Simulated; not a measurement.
Results of PBE-D4 (plane waves, PAW) for cubic perovskite CsCaF3.

Run with plane-wave cutoff 520 eV, scalar-relativistic PAW data made under PBE.

Computed at the level's own relaxed cell.

**Question.** Give the computed equilibrium volume per atom and lattice constant a.

**Answer.** 
- equilibrium volume per atom = 18.92 Å³/atom
- lattice constant a = 4.557 Å

Note: the relaxation could not lower the start's symmetry, so the cell can be a saddle point above a distorted one.

Spin–orbit coupling is not included.

Computed values are for the static lattice.

Computing time: roughly 80 core-seconds.
